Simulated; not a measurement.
# Response to strain in BaTe

Base system: BaTe in the rock salt structure (space group Fm-3m, No. 225; a = 7.0644 Å). Axes: x, y, z lie along the cube axes.

Strains are applied to the cell and any free atomic positions relax.

Calculations: PBE/PAW, no SOC.

Candidates:
(a) uniaxial strain ε_zz = +1.00 %
(b) uniaxial strain ε_zz = +3.00 %
(c) uniaxial strain ε_zz = +1.50 %
(d) uniaxial strain ε_zz = −0.50 %
(e) uniaxial strain ε_zz = −2.00 %

Notes on the quantities. energy relative to the base: free energy F.

Task: Order them by energy relative to the base, lowest first.

Result: (d) uniaxial strain ε_zz = −0.50 % (+0.2 meV/atom), (a) uniaxial strain ε_zz = +1.00 % (+0.9 meV/atom), (c) uniaxial strain ε_zz = +1.50 % (+1.9 meV/atom), (e) uniaxial strain ε_zz = −2.00 % (+4.0 meV/atom), (b) uniaxial strain ε_zz = +3.00 % (+7.2 meV/atom)

Whether these cells are dynamically stable was not tested.
